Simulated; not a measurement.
Surface energy of the (110) surface of zinc-blende GaAs in its 1x1 cell (cut with top plane As + Ga, bottom plane As + Ga), outermost plane spacing 2.03 Å in the ideal cut, worked from total energies, which count from the potentials' own zero.

Level of theory: HSE06, at the PBE geometry (plane waves to 420 eV, PAW).

Model: 14-atom slab, As7Ga7, 12.2 Å thick at the start, 4x3x1 mesh, Fermi-Dirac 0.025 eV, dipole correction, single point; on the structure that PBE left under its start's symmetry; no spin, no spin-orbit, no U.

| quantity | value |
|---|---|
| slab, As7Ga7 | -60489.0241 eV |
| bulk cell, AsGa, on the slab's in-plane mesh | -8641.5579 eV |
| area of one face | 23.343 Å² |

What surface energy follows, as the mean over the slab's two faces?

the slab holds N = 7 bulk cells, so E(slab) − N·E(bulk) = 1.881 eV. Divided by 2A = 46.69 Å² this is 40.3 meV/Å², and with 1 eV/Å² = 16.02 J/m², γ = 0.65 J/m².
